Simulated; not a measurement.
Here is the system:

End structure of a constructed model of the (0001) surface of hcp Ru, a pseudomorphic layer of Nb in the host's stacking (bottom of the slab: a bare face, its two planes held):

```
CELL_PARAMETERS angstrom
      2.72140     0.00000     0.00000
     -1.36070     2.35680     0.00000
      0.00000     0.00000    30.00000
ATOMIC_POSITIONS crystal
  Ru 0.66667 0.33333 0.27428
  Ru 0.33333 0.66667 0.34583
  Ru 0.66667 0.33333 0.41711
  Ru 0.33333 0.66667 0.48914
  Ru 0.66667 0.33333 0.56027
  Ru 0.33333 0.66667 0.63123
  Nb 0.66667 0.33333 0.70981
```

Slab: 7 atoms, 13.5 Å thick at the start with caps and adatoms (thin: gaps and levels are the slab's own); k 16x16x1, smearing 0.1 eV, dipole-corrected; single point; on the structure that PBE left under its start's symmetry; no spin, no spin-orbit, no U. In PBE it is, or lies within 0.01 eV a 1x1 cell of, the lowest of the 2 structures of its composition computed so far; subsurface sites and larger cells were not tried.

### Question
Estimate the work function of the top face that r2SCAN, at the PBE geometry returns for this input.

### Answer
5.07 eV
